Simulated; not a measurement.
Start from C in the diamond structure (space group Fd-3m, No. 227; a = 3.5716 Å). Axes: x, y, z lie along the cube axes.

(Cell as relaxed with PBE.)

Levels (PAW, earlier PAW set): PBE (420 eV, no spin-orbit coupling); PBEsol (420 eV, spin-orbit coupling left out).

Each level relaxes its own structure.

```
base                     PBE   PBEsol
-------------------  -------  -------
volume per atom      5.70 Å³  5.61 Å³
lattice parameter a  3.572 Å  3.554 Å
band gap             4.13 eV  4.04 eV
```

Perturbation: uniaxial strain ε_yy = +5.58 %, all other strain components held at zero, atoms relaxed at fixed cell.

| quantity | PBE | PBEsol |
|---|---|---|
| stress (xx, yy, zz, yz, xz, xy; compression positive) | (-4.47, -54.36, -4.47, 0.00, 0.00, 0.00) GPa | (-5.24, -55.48, -5.24, 0.00, 0.00, 0.00) GPa |
| valley order (the lowest conduction-band minima on the path, energy above the VBM, named in the base's zone) | a point along [100], about 1.3 Å⁻¹ from Γ 3.34 eV; a point along [010], about 1.3 Å⁻¹ from Γ 4.56 eV | a point along [100], about 1.3 Å⁻¹ from Γ 3.24 eV; a point along [010], about 1.3 Å⁻¹ from Γ 4.47 eV |
| valence-band top at Γ (three highest levels, from the VBM) | 0.00, 0.00, -0.83 eV | 0.00, 0.00, -0.84 eV |

Both order the valleys alike. Neither level is exact; PBEsol is the comparison here, not a measurement.

No phonon test of stability was made.
